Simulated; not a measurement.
# Magnetic orders in CaMnO3

The reference is CaMnO$_{3}$ in the cubic perovskite structure (space group Pm-3m, No. 221; ferromagnetic; a cell from a computed database, its experimental status unchecked).

```yaml
crystal:
  lattice:
    - [3.71858, 0.00000, 0.00000]
    - [0.00000, 3.71858, 0.00000]
    - [0.00000, 0.00000, 3.71858]
  atoms:
    - { symbol: Ca, position: [0.50000, 0.50000, 0.50000] }
    - { symbol: Mn, position: [0.00000, 0.00000, 0.00000] }
    - { symbol: O, position: [0.50000, 0.00000, 0.00000] }
    - { symbol: O, position: [0.00000, 0.50000, 0.00000] }
    - { symbol: O, position: [0.00000, 0.00000, 0.50000] }
```

Each order is relaxed in cell and atoms; arrows give the starting signs on the magnetic atoms.

Calculations: PBEsol, PAW, 420 eV (without spin-orbit coupling).

Question: Only one of these has a band gap. Which?
A) ↑↓ start, q = (0, 1/2, 1/2), 10 atoms
B) ↑↓ start, q = (1/2, 1/2, 1/2), 10 atoms
C) non-magnetic
D) ↑↓ start, q = (0, 0, 1/2), 10 atoms

Answer: B, ↑↓ start, q = (1/2, 1/2, 1/2), 10 atoms. Computed: ↑↓ start, q = (0, 1/2, 1/2), 10 atoms: zero; ↑↓ start, q = (1/2, 1/2, 1/2), 10 atoms: 0.54 eV; non-magnetic: zero; ↑↓ start, q = (0, 0, 1/2), 10 atoms: zero

Other magnetic orders, which the real material may have, were not ruled out. No phonon test of stability was made. No Hubbard U is applied, and correlation can decide whether such a compound is a metal. Spin-polarised in the final run: ↑↓ start, q = (0, 1/2, 1/2), 10 atoms, base, ↑↓ start, q = (1/2, 1/2, 1/2), 10 atoms and ↑↓ start, q = (0, 0, 1/2), 10 atoms; the other runs are not. Many cubic perovskites are stable only at high temperature; tilts and polar distortions were not tested.
